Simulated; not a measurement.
Time series of an NVE run of TiN (rock salt; ideal stoichiometry), cell Ti32N32, with the crystal as the starting point [in the run: it stayed crystalline; density 5.11 g/cm³, volume +6 % from the start crystal's]. These are PBE (plane waves, PAW) values and carry that method's errors. Free energies are counted from the first row's. On the run's last frame a denser k-mesh moved the forces by 0.086 eV/Å rms, the static pressure by -0.05 GPa and the free energy by 2 meV/atom, which is about how far such values are converged.

```
t (fs)  F − F0 (eV)  E_kin (eV)  P (GPa)
------  -----------  ----------  -------
0.0           0.000      11.913     2.00
40.5         -0.850      12.762     0.56
81.0         -1.350      13.256     1.38
121.5        -0.641      12.552     0.78
162.0        -0.097      12.007     0.26
202.5        -0.753      12.666     0.22
243.0        -2.137      14.040    -0.27
283.5        -1.774      13.681     0.59
324.0        -1.235      13.142     0.13
364.5        -1.137      13.048     1.85
405.0        -0.768      12.674     0.73
445.5        -0.442      12.357     1.42
486.0        -2.486      14.392    -0.86
526.5        -1.275      13.180     1.24
567.0        -2.279      14.187     0.30
607.5         0.273      11.636     1.72
648.0        -1.728      13.636     1.62
688.5        -0.640      12.552     0.46
729.0        -0.650      12.558     1.37
769.5        -0.582      12.494     1.94
810.0        -1.049      12.957     0.40
850.5        -1.588      13.498     1.02
891.0        -0.862      12.770     0.80
931.5        -1.763      13.669    -0.60
972.0        -2.012      13.919    -0.69
1012.5       -0.138      12.048     1.71
1053.0       -1.327      13.239    -0.09
1093.5       -1.118      13.024     0.21
1134.0       -1.067      12.976     0.82
1174.5       -0.769      12.677    -0.54
1215.0       -0.447      12.360     0.48
1255.5       -1.324      13.229    -0.02
1296.0        0.939      10.976     2.00
1336.5       -0.959      12.870     1.30
1377.0        0.267      11.646     1.68
1417.5       -2.130      14.037    -0.23
1458.0       -1.534      13.438    -0.08
1498.5       -0.315      12.227     0.06
1539.0       -1.680      13.589    -0.19
1579.5       -1.777      13.680     0.55
1620.0       -0.801      12.712     0.42
1660.5       -0.457      12.368     0.55
1701.0       -0.501      12.413     1.39
1741.5       -1.513      13.415     0.81
1782.0       -1.735      13.642    -0.40
1822.5       -1.312      13.217     0.59
1863.0       -1.308      13.213     2.37
1903.5       -1.823      13.730    -0.18
1944.0        0.513      11.402     0.80
1984.5       -1.527      13.430     0.67
2025.0       -1.121      13.030    -0.47
2065.5       -0.723      12.627     0.66
2106.0       -0.633      12.541     0.19
2146.5       -0.418      12.329     2.10
2187.0       -1.130      13.041     1.30
2227.5        0.386      11.525     1.30
2268.0       -1.280      13.189     1.34
2308.5       -1.802      13.708     0.00
2349.0       -2.440      14.342    -0.28
2389.5       -1.028      12.936    -0.81
2430.0       -1.065      12.972     0.19
2470.5       -1.883      13.788     0.70
2511.0       -0.934      12.840    -1.32
2551.5       -0.092      12.004     1.07
2592.0       -2.268      14.170    -0.39
2632.5        0.589      11.329     1.62
2673.0       -0.759      12.670     0.38
2713.5       -2.028      13.934     0.49
2754.0       -0.916      12.825     0.04
2794.5       -1.252      13.161    -0.57
2835.0       -2.194      14.101     0.20
2875.5       -1.491      13.394    -0.94
2916.0       -0.468      12.380     0.67
```

**Question.** Estimate the mean temperature and pressure of the run and judge its energy conservation.

**Answer.** With 3N − 3 = 189 degrees of freedom, T = 2⟨E_kin⟩/((3N − 3)k_B) = 1597 ± 3 K over all steps; mean pressure 0.48 ± 0.08 GPa; F + E_kin drifts by 0.00 meV/atom per ps, negligible against the kinetic energy.
